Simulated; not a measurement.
A structure of In-slab on WS2 (a run towards one local minimum of the spacing) (WS2 trigonal-prismatic (1H); facing atoms over hollows or bridges; layers strained to one cell) off equilibrium:

```xyz
7
Lattice="3.1594 0.0000 0.0000 -1.5797 2.7361 0.0000 0.0000 0.0000 32.1810" Properties=species:S:1:pos:R:3 pbc="T T T"
S      1.5797     0.9120     9.0000
W      0.0000     1.8241    10.5700
S      1.5797     0.9120    12.1400
In     0.0000     0.0000    15.0400
In     0.0000     1.8241    17.7536
In     1.5797     0.9120    20.4671
In     0.0000     0.0000    23.1806
```

All values below come from PBE (plane waves to 420 eV, PAW). Scalar-relativistic, without spin–orbit coupling. Its k-point mesh 15×15×1, Fermi–Dirac width 0.05 eV. A dipole correction is on.

Q: What forces act on the atoms (eV/Å, in the order given)?

A: 
```csv
atom,Fx,Fy,Fz
S1,0.000,0.000,-0.280
W2,0.000,0.000,-0.167
S3,0.000,0.000,0.173
In4,0.000,0.000,-0.083
In5,0.000,0.000,0.190
In6,0.000,0.000,-0.121
In7,0.000,0.000,0.288
```
